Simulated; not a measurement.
Seebeck coefficient (μV/K, mean over directions) of n-type ScF₃ (Pm-3m) against carrier density, the program with PBEsol, rigid bands. Computed gap 6.26 eV; densities at which minority carriers matter at this gap, or further valleys turn the trend, are left out. Conductivity mass 1.67 mₑ (harmonic mean over directions), N_c = 4.9e20 cm⁻³ at 300 K.

```tsv
electron density	300 K	500 K
1e16 cm⁻³	-1140	-1190
1e17 cm⁻³	-941	-992
1e18 cm⁻³	-743	-793
3e18 cm⁻³	-648	___
1e19 cm⁻³	-545	-595
3e19 cm⁻³	-450	-500
1e20 cm⁻³	-347	-397
3e20 cm⁻³	-255	-303
1e21 cm⁻³	___	-201
```

### Question
Some entries are withheld; supply them.

### Answer

- 3e18 cm⁻³, 500 K: -699
- 1e21 cm⁻³, 300 K: -157

Rigid bands with a gap fixed in temperature, one relaxation time for all states, no polarons or phonon drag, and whether or not such doping can be reached. Spin-orbit coupling is left out.

Formula and space group known from diffraction (Crystallography Open Database), not checked to be the room-temperature form: ScF3 (Pm-3m).
